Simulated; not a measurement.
Electronic density of states of amorphous titania (Ti$_{16}$O$_{32}$), density 3.48 g/cm³, on a 2×2×2 Γ-centred mesh with a Gaussian width of 0.1 eV; energies count from the Fermi level, whose place inside the gap is arbitrary. Cell and mesh are small, so fine structure isn't converged. Computed with PBE, scalar-relativistic without spin-orbit coupling (plane waves to 420 eV, PAW). Sampling: a 2×2×2 Γ-centred mesh; Fermi-Dirac width 0.02 eV; no spin polarisation.

Preparation: random packing, a CHGNet melt and quench, and a DFT relaxation. O atoms were pushed apart under 1.9 Å during the dynamics, to hinder bonds among them. The hot cell started wider than the set density and was brought back towards it in steps. It is the lowest in DFT energy of 2 quenches. It is a model cell: composition and starting density were chosen by hand, and all elements were melted together. No dispersion term was used. Its density started from a set value of 3.76 and ended at 3.48 g/cm³. The quench (nominally 240 K/ps over its main leg) was far faster than any real one, so the model tends to hold more defects than a real film. One small periodic cell is one sample of the glass; other quenches scatter about these values. The volume was free in the relaxation, at fixed shape. Stress components on the final sampling reach 2.5 GPa.

(E - EF (eV), states/(eV atom)): (-12.00, 0.00); (-11.90, 0.00); (-11.80, 0.00); (-11.70, 0.00); (-11.60, 0.00); (-11.50, 0.00); (-11.40, 0.00); (-11.30, 0.00); (-11.20, 0.00); (-11.10, 0.00); (-11.00, 0.00); (-10.90, 0.00); (-10.80, 0.00); (-10.70, 0.00); (-10.60, 0.00); (-10.50, 0.00); (-10.40, 0.00); (-10.30, 0.00); (-10.20, 0.00); (-10.10, 0.00); (-10.00, 0.00); (-9.90, 0.00); (-9.80, 0.00); (-9.70, 0.00); (-9.60, 0.00); (-9.50, 0.00); (-9.40, 0.00); (-9.30, 0.00); (-9.20, 0.00); (-9.10, 0.00); (-9.00, 0.00); (-8.90, 0.00); (-8.80, 0.00); (-8.70, 0.00); (-8.60, 0.00); (-8.50, 0.00); (-8.40, 0.00); (-8.30, 0.00); (-8.20, 0.00); (-8.10, 0.00); (-8.00, 0.00); (-7.90, 0.00); (-7.80, 0.00); (-7.70, 0.00); (-7.60, 0.00); (-7.50, 0.00); (-7.40, 0.00); (-7.30, 0.00); (-7.20, 0.00); (-7.10, 0.00); (-7.00, 0.00); (-6.90, 0.00); (-6.80, 0.00); (-6.70, 0.00); (-6.60, 0.00); (-6.50, 0.00); (-6.40, 0.00); (-6.30, 0.00); (-6.20, 0.00); (-6.10, 0.03); (-6.00, 0.11); (-5.90, 0.25); (-5.80, 0.35); (-5.70, 0.45); (-5.60, 0.56); (-5.50, 0.64); (-5.40, 0.75); (-5.30, 0.83); (-5.20, 0.94); (-5.10, 1.01); (-5.00, 1.16); (-4.90, 1.20); (-4.80, 1.19); (-4.70, 1.21); (-4.60, 1.19); (-4.50, 1.20); (-4.40, 1.11); (-4.30, 1.05); (-4.20, 0.99); (-4.10, 0.83); (-4.00, 0.75); (-3.90, 0.76); (-3.80, 0.80); (-3.70, 0.79); (-3.60, 0.78); (-3.50, 0.76); (-3.40, 0.76); (-3.30, 0.77); (-3.20, 0.81); (-3.10, 0.85); (-3.00, 0.89); (-2.90, 0.91); (-2.80, 0.93); (-2.70, 0.94); (-2.60, 0.99); (-2.50, 1.04); (-2.40, 1.00); (-2.30, 0.96); (-2.20, 0.92); (-2.10, 0.94); (-2.00, 0.95); (-1.90, 0.97); (-1.80, 0.88); (-1.70, 0.74); (-1.60, 0.70); (-1.50, 0.63); (-1.40, 0.48); (-1.30, 0.23); (-1.20, 0.04); (-1.10, 0.00); (-1.00, 0.00); (-0.90, 0.00); (-0.80, 0.00); (-0.70, 0.00); (-0.60, 0.00); (-0.50, 0.00); (-0.40, 0.00); (-0.30, 0.00); (-0.20, 0.00); (-0.10, 0.00); (0.00, 0.00); (0.10, 0.00); (0.20, 0.00); (0.30, 0.00); (0.40, 0.00); (0.50, 0.00); (0.60, 0.00); (0.70, 0.00); (0.80, 0.00); (0.90, 0.00); (1.00, 0.00); (1.10, 0.00); (1.20, 0.04); (1.30, 0.21); (1.40, 0.41); (1.50, 0.58); (1.60, 0.68); (1.70, 0.82); (1.80, 0.96); (1.90, 1.05); (2.00, 0.98); (2.10, 0.89); (2.20, 0.99); (2.30, 1.04); (2.40, 0.98); (2.50, 0.88)

The gap on this mesh is 2.61 eV; the broadening fills part of it in the curve.
